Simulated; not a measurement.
Unnamed-code run on the (001) slab of SrTe (cut from a parent of space group no. 225; 8 atoms in the cell): self-consistent single point.

Level of theory: PBE (plane waves, PAW; the unnamed code).

The change in words: vacuum of 4 angstrom (first run: 14 Å). Reference geometry:
```xyz
8
Lattice="4.7235 0.0000 0.0000 -4.7235 4.7235 0.0000 0.0000 0.0000 24.0199" Properties=species:S:1:pos:R:3 pbc="T T T"
Sr     0.0000     0.0000    10.3400
Sr    -2.3617     2.3617     7.0000
Sr     0.0000     0.0000    17.0199
Sr    -2.3617     2.3617    13.6799
Te    -2.3617     2.3617    10.3400
Te     0.0000     0.0000     7.0000
Te    -2.3617     2.3617    17.0199
Te     0.0000     0.0000    13.6799
```

Reference input (self-consistent single point, DFT, PBE, plane waves, default PAW files): basis.ecutwfc = 420 eV; kpoints.mp_grid.grid = 5 5 1; hamiltonian.xc = pbe; hamiltonian.pseudopotentials = {kind: paw} (the program's default PAW files); scf.occupations.method = fermi_dirac; scf.occupations.width = 0.05 eV. This run's input differs from it in these lines:

Unnamed-code input:
```diff
@@ -5,12 +5,12 @@
     - [-4.723459, 4.723459, 0.000000]
-    - [0.000000, 0.000000, 24.019891]
+    - [0.000000, 0.000000, 14.019898]
   atoms:
-    - { symbol: Sr, position: [0.000000, 0.000000, 0.430477] }
-    - { symbol: Sr, position: [0.000000, 0.500000, 0.291425] }
-    - { symbol: Sr, position: [0.000000, 0.000000, 0.708575] }
-    - { symbol: Sr, position: [0.000000, 0.500000, 0.569523] }
-    - { symbol: Te, position: [0.000000, 0.500000, 0.430477] }
-    - { symbol: Te, position: [0.000000, 0.000000, 0.291425] }
-    - { symbol: Te, position: [0.000000, 0.500000, 0.708575] }
-    - { symbol: Te, position: [0.000000, 0.000000, 0.569523] }
+    - { symbol: Sr, position: [0.000000, 0.000000, 0.380888] }
+    - { symbol: Sr, position: [1.000000, 0.500000, 0.142654] }
+    - { symbol: Sr, position: [0.000000, 0.000000, 0.857346] }
+    - { symbol: Sr, position: [1.000000, 0.500000, 0.619112] }
+    - { symbol: Te, position: [1.000000, 0.500000, 0.380888] }
+    - { symbol: Te, position: [0.000000, 0.000000, 0.142654] }
+    - { symbol: Te, position: [1.000000, 0.500000, 0.857346] }
+    - { symbol: Te, position: [0.000000, 0.000000, 0.619112] }
 basis:
```

Output, abridged:

```
SCF iter   1: F=—  HF=-42110.377636 eV  |F-HF|=—  |Δ(HF+E_count)|=         —  Δρ=6.36e-4  dr2=3.56e-3  ethr=1.77e-3  ⟨swp⟩=16.7  Hψ=2222  notcnv=0  defer=3
all-band conjugate gradients solve this SCF's bands
preconditioner: auto → Resta (q_TF=auto, 2.271 Å⁻¹)
SCF iter   2: F=—  HF=-42110.381977 eV  |F-HF|=—  |Δ(HF+E_count)|=   4.34e-3  Δρ=3.91e-4  dr2=9.86e-4  ethr=3.42e-6  ⟨swp⟩=3.8  Hψ=994  notcnv=0  defer=9
   [... lines left out ...]
SCF iter   4: F=—  HF=-42110.382225 eV  |F-HF|=—  |Δ(HF+E_count)|=   6.76e-5  Δρ=5.58e-5  dr2=1.74e-5  ethr=1.03e-7  ⟨swp⟩=2.5  Hψ=624  notcnv=0  defer=9
SCF iter   5: F=—  HF=-42110.382519 eV  |F-HF|=—  |Δ(HF+E_count)|=   2.94e-4  Δρ=1.88e-5  dr2=2.26e-6  ethr=1.68e-8  ⟨swp⟩=2.0  Hψ=506  notcnv=0  defer=9
SCF iter   6: F=—  HF=-42110.382520 eV  |F-HF|=—  |Δ(HF+E_count)|=   5.65e-7  Δρ=5.35e-6  dr2=1.59e-7  ethr=2.17e-9  ⟨swp⟩=2.5  Hψ=548  notcnv=0  defer=9
SCF iter   7: F=-42110.382520 eV  HF=-42110.382520 eV  |F-HF|=2.83e-9  |Δ(HF+E_count)|=   6.26e-8  Δρ=1.25e-6  dr2=9.27e-9  ethr=9.62e-11  ⟨swp⟩=15.2  Hψ=2050  notcnv=0
SCF 1 converged in 7 iterations: F = -42110.382520 eV  dr2 = 9.27e-9
Free energy (F): -42110.382520 eV
Internal energy: -42110.382520 eV  (E = F + TS)
E sigma→0 (E₀):  -42110.382520 eV
Fermi energy:    7.033924 eV
--- Forces (eV/Å), atoms counted from 1 ---
  atom   1  Sr     0.00000000     0.00000000    -0.01501753
  atom   2  Sr     0.00000000     0.00000000    -0.18308703
  atom   3  Sr     0.00000000     0.00000000     0.18308703
  atom   4  Sr     0.00000000     0.00000000     0.01501753
  atom   5  Te     0.00000000     0.00000000    -0.04274011
  atom   6  Te     0.00000000     0.00000000    -0.38021184
  atom   7  Te     0.00000000     0.00000000     0.38021184
  atom   8  Te     0.00000000     0.00000000     0.04274011
--- Stress (GPa, compression-positive) ---
        0.103233       0.000000       0.000000
        0.000000       0.103233       0.000000
        0.000000       0.000000      -0.609041
  P = ⅓ Tr σ = -0.1342 GPa (-1.342 kbar)
  The stress holds the Pulay correction. Without it, at fixed plane waves, as pw.x and ABINIT print it: P = -0.1447 GPa
```

The run converged in 7 iterations. Against the reference run the free energy goes down by 60.4 meV/atom, the largest force goes from 0.295 to 0.380 eV/Å and the gap on the mesh goes from 1.895 to 1.819 eV. A vacuum of 4 Å is only a little wider than the spacing between the slab's own layers, so the slab interacts strongly with its periodic images: this run's energy, forces and gap are not those of an isolated slab.

The starting cell has typed, rounded lattice constants, without a prior relaxation at this level. The slab is cut from that crystal, and its faces are unrelaxed. Its lattice was rescaled by up to half a per cent. Spin-orbit coupling is off. Spin polarisation is off, which suits a non-polar face of a closed-shell ionic insulator; a gap of a slab can lie between surface states.
